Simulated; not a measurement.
Consider a (001) superlattice of 6 layers of MgO and 6 of ZnO (both in the rock salt type), in-plane lattice that of MgO; the cell holds Mg6O12Zn6 (ZnO held in this type, which need not be the stable form). Offsets are the edge of ZnO less that of MgO.

Levels used, each named beside its values: PBE (plane waves to 420 eV, PAW); HSE06 (plane waves to 420 eV, PAW). Geometries and values that name no level are of the first. No spin–orbit coupling; PBE gaps are too small against experiment. Its k-point mesh 8×8×1, Fermi–Dirac width 0.01 eV. HSE06 ran on meshes of its own (7×7×5); its edges and gaps are taken over the mesh and over extra points off it, mostly where PBE has its edges.

**Question.** Predict its period, gap and band alignment.

**Answer.** 
```
Property                                                                               Result
----------------------------------------------------------------------  ---------------------
period                                                                                26.05 Å
in-plane lattice vector                                                               3.008 Å
strain of bulk ZnO held on this lattice, in plane and along the normal  -1.76 %, then +2.43 %
PBE gap of the superlattice over the mesh and listed points off it                    1.24 eV
valence offset, ZnO less MgO (PBE)                                                   +0.79 eV
valence offset, ZnO less MgO (HSE06 edges on the PBE line-up)                        +0.74 eV
```
